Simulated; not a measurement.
**HfN: energy against strain**

HfN (rock salt, Fm-3m, 11.760 Å³/atom at rest, cube axes along x, y and z) under a strain ε along a cube axis (axis z), the other axes held. PBE in a plane-wave DFT program (PAW, default set), 420 eV, 22×22×22 Γ-centred mesh, Fermi-Dirac smearing 0.10 eV; ions are relaxed within the symmetry of each cell.

Here s stands for strain and y for E less E0.

| strain (%) | E less E0 (meV/atom) |
|---|---|
| -3.00 | ? |
| -1.50 | 4.94 |
| -1.00 | 2.13 |
| -0.50 | 0.51 |
| 0.00 | 0.00 |
| 0.50 | 0.55 |
| 1.00 | 2.08 |
| 1.50 | 4.53 |

Fit y of the 7 rows that show it with a parabola. Least squares gives y = 0.002 - 0.0921·s + 2.1033·s². Residuals (row less fit): 0.067, -0.067, -0.064, -0.002, 0.068, 0.067, -0.066; standard error 0.082 (degrees of freedom: 4). Twice the quadratic coefficient over the volume, 2 × 2.1033 meV × 10⁴ × 0.1602 / 11.760 Å³, is the elastic constant C11 = 573 ± 10 GPa.

Q: Estimate the missing y (s = -3.00); what did the run itself give?

A: y = 0.002 - 0.0921 × (-3.0) + 2.1033 × (-3.0)² = 19.208 meV/atom. The calculation gives 21.19 meV/atom, 1.982 meV/atom above the prediction (9.4 % of the range of y in the table). The row lies outside the fitted rows, so this is an extrapolation. From the scatter of the fitted rows alone, a prediction at this place has a standard error of 0.312 meV/atom, so the miss is 6.4 times that.

One order more, fitted to all 13 runs of the series, follows each within 0.02, so the miss is the next term of a smooth law. In a metal these values are sensitive to mesh and smearing; energies are taken to zero smearing, stresses follow the free energy. Rows are the converged runs of the series near zero and its far end; series whose fitted rows scatter by over a few per cent of the range, as at a crossing or softening among them, aren't shown in this form. Most that stay on the fit to the last digits aren't either.
